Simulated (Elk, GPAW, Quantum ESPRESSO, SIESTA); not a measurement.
## Code comparison for CuI (F-43m, 2 atoms in the cell)

Self-consistent single point.

```xyz
2
Lattice="0.0000 3.0250 3.0250 3.0250 0.0000 3.0250 3.0250 3.0250 0.0000" Properties=species:S:1:pos:R:3 pbc="T T T"
Cu     0.0000     0.0000     0.0000
I      1.5125     1.5125     1.5125
```

Shared settings, as Quantum ESPRESSO writes them: occupations = smearing; smearing = fd; degauss = 0.000734986 Ry; K_POINTS = automatic 5 5 5 0 0 0. Potentials and cutoffs stand in the table.

| code | model | pressure (GPa) | gap on the mesh (eV) | cutoff |
|---|---|---|---|---|
| SIESTA | GGA PBE+U, numerical atomic orbitals DZP, PseudoDojo PBE standard norm-conserving potentials (rewritten from UPF to PSML) | 3.48 | 2.730 | grid 350 Ry |
| Elk | PBE+U, all-electron FP-LAPW, Elk's shipped species files, default APW+lo basis | – | 2.113 | default |
| GPAW | PBE+U, GPAW PAW datasets PBE (gpaw-data 1.0.1) | 2.64 | 2.196 | 800 eV |
| Quantum ESPRESSO | PBE+U, SSSP 1.1.2 efficiency (PBE) pseudopotentials | 2.62 | 2.111 | 50 Ry |

Hubbard term: ortho-atomic; U Cu-3d 7 eV.

A dash marks a value that a program does not give, or that is left out as unsure.

Gaps are read on the mesh.

In all four runs spin-orbit coupling and spin polarisation are off. The U value is a test value, and it acts on the full 3d shell of Cu(I).

The spread over the programs that give each value: pressure within 0.86 GPa; gap on the mesh within 0.619 eV.

SIESTA uses small atom-centred bases, whose incompleteness enters pressures, forces and empty levels differently from a plane-wave cutoff. Elk treats all electrons, but the usual bases taken here (sphere radii, linearisation, local orbitals, empty states) were not tested for convergence, so the values are no reference for the others. The same U acts on different projectors in each program, which moves gaps, moments and pressures. In the gap, SIESTA (by 0.576) lies more than 0.12 eV from the median of the plane-wave programs.

The starting cell has typed, rounded lattice constants, without a prior relaxation at this level.

Left out of this page: unnamed code (on a method kept out of this collection); ABINIT (with a known weakness of the program).
